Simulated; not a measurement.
Take CsPbCl3 in the cubic perovskite structure (space group Pm-3m, No. 221) as the base.

```
CELL_PARAMETERS angstrom
      5.61875     0.00000     0.00000
      0.00000     5.61875     0.00000
      0.00000     0.00000     5.61875
ATOMIC_POSITIONS crystal
  Cs 0.00000 0.00000 0.00000
  Pb 0.50000 0.50000 0.50000
  Cl 0.00000 0.50000 0.50000
  Cl 0.50000 0.50000 0.00000
  Cl 0.50000 0.00000 0.50000
```

Levels (PAW): PBEsol (420 eV, no spin-orbit coupling); r2SCAN (500 eV, scalar-relativistic without spin-orbit coupling); HSE06 (420 eV, without spin-orbit coupling).

At the geometry relaxed with PBEsol, these levels gave the following band gaps, in shuffled order: (a) 2.64 eV, (b) 1.83 eV, (c) 2.33 eV.

Question: Match each gap to its level.

Answer: (a) HSE06; (b) PBEsol; (c) r2SCAN.

Single points use the geometry relaxed with PBEsol. HSE06 gaps are upper bounds (no full band path). Spin-orbit coupling, missing from the scalar runs, can matter with Pb. No phonon test of stability was made. Many cubic perovskites are stable only at high temperature; tilts and polar distortions were not tested. This is not the structure that CsPbCl3 has at room temperature and ambient pressure.
